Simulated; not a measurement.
Start from SnTe in the rock salt structure (space group Fm-3m, No. 225).

```yaml
crystal:
  lattice:
    - [0.00000, 3.18483, 3.18483]
    - [3.18483, 0.00000, 3.18483]
    - [3.18483, 3.18483, 0.00000]
  atoms:
    - { symbol: Te, position: [0.00000, 0.00000, 0.00000] }
    - { symbol: Sn, position: [0.50000, 0.50000, 0.50000] }
```

Level of theory: r2SCAN, PAW, cutoff 500 eV, no spin-orbit coupling.

One change was made to it. Results:

```csv
quantity,base,after
band gap,0.13 eV,zero
volume per atom,32.30 Å³,23.16 Å³
```

Question: What was done to the base?
(A) 9 GPa
(B) −2 GPa
(C) 30 GPa
(D) −1 GPa
(E) 2.1 GPa

Answer: C, 30 GPa. For comparison, the band gap in the other runs: 2.1 GPa gives zero; −2 GPa gives 0.28 eV; −1 GPa gives 0.20 eV; 9 GPa gives zero.

With Te present, leaving out spin-orbit coupling can shift gaps and masses markedly. Relaxations keep the symmetry of their start, so a distortion to a lower symmetry or another phase is not found. So far from ambient conditions the real material may have changed phase. A zero or small gap at this level can be the functional's error rather than a property of the material.
